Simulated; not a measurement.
A structure of fluorite-type CoSi2 (0 0 1) on Si0.5Ge0.5, ordered in pairs of (001) planes (0 0 1), Sb on 1 of 2 substrate sites at each interface (film strained to the substrate, started from cuts of the bulks and a machine-learned relaxation) off equilibrium:

```
CELL_PARAMETERS angstrom
      7.92656     0.00000    -0.01904
      0.00000     3.95784    -0.01227
      2.90672     0.24538    25.76907
ATOMIC_POSITIONS crystal
  Sb 0.49437 0.95791 0.01967
  Ge 0.99580 0.96142 0.01449
  Ge 0.46754 0.45601 0.08888
  Ge 0.97252 0.46079 0.07572
  Ge 0.41314 0.97087 0.24207
  Ge 0.91154 0.96929 0.24309
  Ge 0.39397 0.46896 0.30050
  Ge 0.89151 0.46764 0.30073
  Ge 0.33755 0.96752 0.45728
  Ge 0.84300 0.96219 0.46741
  Sb 0.27825 0.46501 0.52599
  Ge 0.87300 0.45868 0.52446
  Si 0.71209 0.46816 0.13515
  Si 0.18958 0.46783 0.13532
  Si 0.17727 0.96739 0.18700
  Si 0.68688 0.96796 0.18676
  Si 0.62623 0.46792 0.35727
  Si 0.12185 0.46855 0.35530
  Si 0.10203 0.96680 0.40670
  Si 0.61467 0.96597 0.40891
  Co 0.83757 0.94113 0.76701
  Co 0.33828 0.94468 0.76555
  Co 0.12476 0.44630 0.66615
  Co 0.63484 0.44908 0.66673
  Co 0.77013 0.94619 0.96013
  Co 0.26140 0.94775 0.96029
  Co 0.05192 0.44256 0.86271
  Co 0.55121 0.44284 0.86332
  Si 0.60297 0.94611 0.71711
  Si 0.09840 0.94437 0.71789
  Si 0.84479 0.44485 0.71992
  Si 0.34454 0.44582 0.71847
  Si 0.89012 0.44918 0.61727
  Si 0.39366 0.43546 0.62183
  Si 0.58622 0.94564 0.62123
  Si 0.08613 0.94875 0.62180
  Si 0.53253 0.94380 0.91261
  Si 0.03287 0.94049 0.91332
  Si 0.77966 0.44575 0.91883
  Si 0.28207 0.44699 0.91880
  Si 0.81702 0.44371 0.81695
  Si 0.31734 0.44353 0.81676
  Si 0.56554 0.94470 0.81584
  Si 0.06729 0.94434 0.81603
```

These are PBE (plane waves to 420 eV, PAW) values and carry that method's errors. No spin–orbit coupling; the runs are not spin-polarised. Its k-point mesh 4×7×1, Fermi–Dirac width 0.05 eV.

Problem. What forces act on the atoms (eV/Å, in the order given), and what is the pressure?

Solution. 
```
atom      Fx      Fy      Fz
----  ------  ------  ------
Sb1   -0.018   0.015   0.644
Ge2    0.017   0.030   0.600
Ge3    0.012   0.043  -0.460
Ge4   -0.010   0.010  -0.332
Ge5    0.048  -0.037  -0.173
Ge6    0.001  -0.027   0.029
Ge7    0.035   0.003   0.154
Ge8    0.038   0.009  -0.038
Ge9    0.347  -0.001   0.300
Ge10   0.057  -0.021   0.099
Sb11  -0.590   0.011  -0.176
Ge12   0.586   0.028  -0.233
Si13   0.050   0.008   0.134
Si14  -0.017  -0.001   0.127
Si15   0.139  -0.008   0.311
Si16  -0.116  -0.019   0.289
Si17   0.028  -0.020  -0.296
Si18   0.051  -0.012  -0.210
Si19  -0.048  -0.017  -0.128
Si20   0.004   0.000   0.140
Co21  -0.432   0.125   0.158
Co22  -0.414  -0.002   0.198
Co23  -0.462   0.014   0.020
Co24  -1.026  -0.037  -0.136
Co25  -0.233   0.014   0.076
Co26   0.203  -0.001   0.078
Co27  -0.045  -0.015   0.709
Co28  -0.087   0.034   0.703
Si29   0.222   0.008   0.161
Si30   0.298  -0.003  -0.067
Si31   0.477  -0.034  -0.200
Si32   0.263   0.045   0.268
Si33  -0.491  -0.035   0.179
Si34  -0.638   0.038  -0.527
Si35   0.793   0.005  -0.325
Si36   0.620  -0.005  -0.306
Si37   0.005  -0.114  -0.118
Si38   0.016  -0.027   0.021
Si39   0.114   0.041  -0.641
Si40  -0.097   0.046  -0.639
Si41   0.038  -0.085   0.157
Si42   0.060  -0.015   0.003
Si43   0.079   0.008  -0.302
Si44   0.124   0.002  -0.251
```

Pressure: -1.84 GPa.
